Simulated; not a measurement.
Amorphous gallium oxide (Ga₂₄O₃₆)

A CHGNet melt-quench gave the starting glass, which DFT then relaxed. O atoms were pushed apart under 1.9 Å during the dynamics, to hinder bonds among them. The hot cell started wider than the set density and was brought back towards it in steps. It is the lowest in DFT energy of 2 quenches. It is a model cell: composition and starting density were chosen by hand, and all elements were melted together. No dispersion term was used. It was annealed in between by ab initio MD, 161 steps of 2.0 fs from 1320 K.

Methods: PBE, scalar-relativistic without spin-orbit coupling; r2SCAN, scalar-relativistic without spin-orbit coupling; PBE0, scalar-relativistic without spin-orbit coupling. Geometry, pressure, stress and energy are those of the PBE run. Its sampling: a 2×2×2 Γ-centred mesh; Fermi-Dirac width 0.02 eV; no spin polarisation. Other functionals are single points at the zone centre (r2SCAN at 500 eV; exact exchange cut at the cell's faces), free to take moments where seeds were set. At PBE the levels at the filled edge of the gap are localised (band-tail or defect states), and the nearest spread-out levels lie 2.0 eV apart at the zone centre.

| Quantity | Value |
|---|---|
| Number of atoms in the cell | 60 |
| Density (held, not predicted) | 4.63 g/cm^3 |
| Volume per atom | 13.43 Å³ |
| Pressure on a 2×2×2 Γ-centred mesh | -1.90 GPa |
| Largest force and stress component on that mesh (the relaxation ran on the zone centre alone) | 0.06 eV/Å and 2.0 GPa |
| Energy relative to beta Ga2O3 (lowest mix at this level among the phases computed, not always the ambient ones) | 0.154 eV/atom |
| Level gap on a 2×2×2 Γ-centred mesh (PBE) | 1.20 eV |
| Level gap at the zone centre (PBE) | 1.18 eV |
| Level gap at the zone centre (r2SCAN) | 1.67 eV |
| Level gap at the zone centre (PBE0) | 3.55 eV |

Cut-offs for bonds: Ga-Ga 2.68 Å, Ga-O 2.34 Å, O-O 1.58 Å. Two cations that share two anions don't count as bonded, nor two that share one unless they lie closer than Ga-Ga 2.61 Å.

| Quantity | Result |
|---|---|
| Mean coordination of Ga by anions | 4.38 (16 with 4, 7 with 5, 1 with 6) |
| Mean coordination of O | 2.92 (3 with 2, 33 with 3) |
| Mean Ga-O bond | 1.930 Å (spread 0.085 Å, 105 counted) |
| Bond angle at Ga | mean 107.8°, spread 21.6° |

Its density started from a set value of 4.63 g/cm³. Cooling (nominally 440 K/ps over its main leg) ran many orders faster than in experiment, which tends to leave more defects and strain. Values belong to this one cell and scatter from quench to quench. The volume was held where the preparation left it and the shape relaxed, at a PBE pressure of -1.9 GPa (tension). Stress components on the final sampling reach 2.0 GPa.
